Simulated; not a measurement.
# C (I4_1/amd): band-edge transport data

Consider the following.

```yaml
crystal:
  lattice:
    - [0.00000, 1.76080, 1.78114]
    - [1.76080, 0.00000, 1.78114]
    - [1.76080, 1.76080, 0.00000]
  atoms:
    - { symbol: C, position: [0.00000, 0.00000, 0.00000] }
    - { symbol: C, position: [0.25000, 0.25000, 0.25000] }
```

All values below come from PBE, rigid bands (plane waves, PAW, scalar-relativistic). Condition of this run: biaxial stress in (001) of 11 GPa (compression positive) (the target of the relaxation). Geometry: cell and atoms relaxed with PBEsol, then loaded as said.

```json
{
 "band_gap": "4.04 eV",
 "electron conductivity mass (300 K, dilute)": "0.50 (x), 0.50 (y), 0.30 (z) mₑ",
 "hole conductivity mass (300 K, dilute)": "0.53 (x), 0.53 (y), 0.35 (z) mₑ",
 "effective density of states N_c (300 K)": "3.8e19 cm⁻³",
 "effective density of states N_v (300 K)": "2.1e19 cm⁻³",
 "density_of_states_mass_electrons": "1.31 mₑ",
 "density_of_states_mass_holes": "0.88 mₑ",
 "Seebeck coefficient, n-type 1e19 cm⁻³, 300 K": "-331 μV/K",
 "best n-type power factor at 300 K for τ = 10 fs (best axis; densities from 1e16 to 1e21 cm⁻³ tried, whether or not they can be reached)": "21 μW/(cm·K²) at 1e20 cm⁻³",
 "Seebeck coefficient, p-type 1e19 cm⁻³, 300 K": "282 μV/K",
 "best p-type power factor at 300 K for τ = 10 fs (best axis; densities from 1e16 to 1e21 cm⁻³ tried, whether or not they can be reached)": "9.1 μW/(cm·K²) at 3e20 cm⁻³"
}
```

Rigid bands; masses and Seebeck coefficients take one relaxation time τ for all states and one kind of carrier; polarons and phonon drag are left out. Spin-orbit coupling is left out. Geometry: cell and atoms relaxed with PBEsol.
